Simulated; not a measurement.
For cubic perovskite RbZnF3, PBE (plane waves, PAW) gives:

* **lattice parameter a**: 4.188 Å
* **bulk modulus**: 67.9 GPa
* **cohesive energy**: 3.59 eV/atom
* **band gap at the measured cell**: 3.84 eV

What does HSE06 (plane waves, PAW) give for the same quantities?


- lattice constant a: 4.139 Å (decreases by 1.2 %)
- bulk modulus: 75.4 GPa (increases by 11 %)
- cohesive energy: 3.53 eV/atom (falls by 0.06 eV/atom)
- band gap at the measured cell: 6.31 eV (rises by 2.47 eV)

For comparison: lattice constant a 4.122 Å (measured, temperature not stated, no zero-point or thermal correction; as tabulated in Moreira and Dias (2007), arXiv:cond-mat/0703451).

Changes are worked out from the printed values.

Unless a cell is named, each level is at its own relaxed cell (PBE 14.69, HSE06 14.18 Å³/atom).

Spin–orbit coupling is included only where a level's name says +SOC; with heavier elements it mostly lowers gaps and can invert bands. Density-functional gaps are differences of (generalised) Kohn–Sham levels.

The program's density-functional and Hartree–Fock values are scalar-relativistic unless marked +SOC, with PAW data made under PBE.
